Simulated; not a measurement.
Worked example: self-consistent single point of FeNi (R3m, 2 atoms in the cell) in the unnamed code.

Method of the run: PBEsol, default PAW files made with PBE (plane waves; the unnamed code).

```
FeNi
1.0
    1.25164     0.72264     4.11099
   -1.25164     0.72264     4.11099
    0.00000    -1.44527     4.11099
Fe Ni
1 1
Direct
  0.00405   0.00405   0.00405
  0.50000   0.50000   0.50000
```
Moments meant for the start (each program seeds them in its own way; μB, in the order of the atoms Fe Ni): 4.0 2.0.

Reference input (self-consistent single point, DFT, PBEsol, plane waves, default PAW files made with PBE): basis.ecutwfc = 420 eV; kpoints.mp_grid.grid = 13 13 13; hamiltonian.xc = pbesol; hamiltonian.pseudopotentials = {kind: paw} (the program's default PAW files); magnetization.spin_polarized = true; scf.occupations.method = fermi_dirac; scf.occupations.width = 0.1 eV. This run's input differs from it in these lines:

Unnamed-code input:
```diff
@@ -12,3 +12,3 @@
 kpoints:
-  mp_grid: { grid: [13, 13, 13] }
+  mp_grid: { grid: [21, 21, 21] }
 hamiltonian:
@@ -19,3 +19,3 @@
 scf:
-  occupations: { method: fermi_dirac, width: 0.1 eV }
+  occupations: { method: fermi_dirac, width: 0.01 eV }
 output:
```

The program printed (abridged):

```
SCF iter   1: F=—  HF=-10253.873911 eV  |F-HF|=—  |Δ(HF+E_count)|=         —  Δρ=2.04e-1 (↑2.04e-1 ↓9.15e-2)  dr2=2.62e0  dr2_m=4.16e0  M=3.256 μB ∫|m|=3.374 μB  β_m=0.30  ethr=3.10e-3  ⟨swp⟩=5.0  Hψ=162738  notcnv=0
Mixer restart at iter 1: flushing history
all-band conjugate gradients solve this SCF's bands
preconditioner: auto → none
   [... lines left out ...]
SCF iter  12: F=—  HF=-10253.771856 eV  |F-HF|=—  |Δ(HF+E_count)|=   6.74e-8  Δρ=7.67e-6 (↑7.09e-6 ↓7.67e-6)  dr2=2.92e-8  dr2_m=1.49e-9  M=3.176 μB ∫|m|=3.385 μB  β_m=0.65  ethr=5.05e-10  ⟨swp⟩=2.1  Hψ=60037  notcnv=0  defer=3691
SCF iter  13: F=-10253.771856 eV  HF=-10253.771856 eV  |F-HF|=2.05e-8  |Δ(HF+E_count)|=   2.74e-8  Δρ=6.52e-6 (↑3.22e-6 ↓6.52e-6)  dr2=2.05e-8  dr2_m=8.33e-10  M=3.176 μB ∫|m|=3.385 μB  ethr=8.58e-11  ⟨swp⟩=6.1  Hψ=162882  notcnv=0
SCF 1 converged in 13 iterations: F = -10253.771856 eV  dr2 = 2.05e-8
Magnetization: 3.1761 μB (18.5881 up, 15.4119 down)
Absolute magnetization: 3.3863 μB (∫|ρ↑−ρ↓|, with the PAW one-centre terms)
Spin contamination: 0.0553 ħ² per cell (⟨S²⟩ above its minimum at these occupations)
Per-site moments (μB) at R_I (Å): [(2.493583032311345, 1.019703031696315), (0.7409017711431294, 1.019703031696315)]
Free energy (F): -10253.771856 eV
Internal energy: -10253.771366 eV  (E = F + TS)
E sigma→0 (E₀):  -10253.771611 eV
Entropy (-TS):   -0.000490 eV (-0.245 meV/atom)
Fermi energy:    18.258618 eV
--- Forces (eV/Å), atoms counted from 1 ---
  atom   1  Fe     0.00000000    -0.00000002    -0.39021547
  atom   2  Ni    -0.00000000     0.00000002     0.39022607
--- Stress (GPa, compression-positive) ---
       -7.000311       0.000000      -0.000000
        0.000000      -7.000311       0.000000
       -0.000000       0.000000      -5.925801
  P = ⅓ Tr σ = -6.6421 GPa (-66.421 kbar)
  The stress holds the Pulay correction. Without it, at fixed plane waves, as pw.x and ABINIT print it: P = -6.7231 GPa
```

The run converged in 13 iterations. Against the reference run the free energy goes up by 14.4 meV/atom, the pressure goes from -6.20 to -6.64 GPa, the largest force moves little (0.395 to 0.390 eV/Å) and the size of the net moment stays at 1.59 μB/atom.

The starting cell comes from a database of computed structures (which also holds hypothetical and non-ambient phases and stackings), without a prior relaxation at this level. Its lattice was rescaled by up to half a per cent. One atom was moved a little off its site on purpose. The magnetic order is the one reached from the typed start; others were not searched systematically. With a pressure of about -7 GPa the cell is away from its equilibrium volume at this level. The unnamed code's pressure includes its estimate of the finite-basis (Pulay) stress.

Cost on one core of a shared machine: roughly 3 min.
